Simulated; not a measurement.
```
CELL_PARAMETERS angstrom
      4.38707     0.00000     0.00000
     -2.19353     3.79931     0.00000
      0.00000     0.00000    53.94039
ATOMIC_POSITIONS crystal
  Ga 0.00000 0.00000 0.99995
  Sb 0.00000 0.00000 0.05013
  Ga 0.66667 0.33333 0.06686
  Sb 0.66667 0.33333 0.11665
  Ga 0.33333 0.66667 0.13332
  Sb 0.33333 0.66667 0.18313
  Ga 0.00000 0.00000 0.19989
  Sb 0.00000 0.00000 0.25007
  Ga 0.33333 0.66667 0.26679
  Sb 0.33333 0.66667 0.31654
  Ga 0.66667 0.33333 0.33329
  Sb 0.66667 0.33333 0.38346
  Ga 0.33333 0.66667 0.40020
  Sb 0.33333 0.66667 0.44999
  Ga 0.00000 0.00000 0.46665
  Sb 0.00000 0.00000 0.51646
  Ga 0.66667 0.33333 0.53322
  Sb 0.66667 0.33333 0.58340
  Ga 0.00000 0.00000 0.60012
  Sb 0.00000 0.00000 0.64987
  Ga 0.33333 0.66667 0.66662
  Sb 0.33333 0.66667 0.71679
  Ga 0.00000 0.00000 0.73353
  Sb 0.00000 0.00000 0.78332
  Ga 0.66667 0.33333 0.79998
  Sb 0.66667 0.33333 0.84979
  Ga 0.33333 0.66667 0.86656
  Sb 0.33333 0.66667 0.91674
  Ga 0.66667 0.33333 0.93346
  Sb 0.66667 0.33333 0.98321
```

Calculation: PBE (plane waves to 420 eV, PAW). Scalar-relativistic, without spin–orbit coupling; with elements this heavy it can move edges by tenths of an eV. Its k-point mesh 12×12×1, Fermi–Dirac width 0.01 eV.

**Question.** Which polytype is this, and how does it compare with the cubic form?

**Answer.** GaSb 15R (hcchc), stacking ACBABCBACABACBC, hexagonality 40 %, space group R3m (a stacking that need not occur in nature); +5.1 meV/atom against 3C, layer spacing over a = 0.8197 (ideal 0.8165).
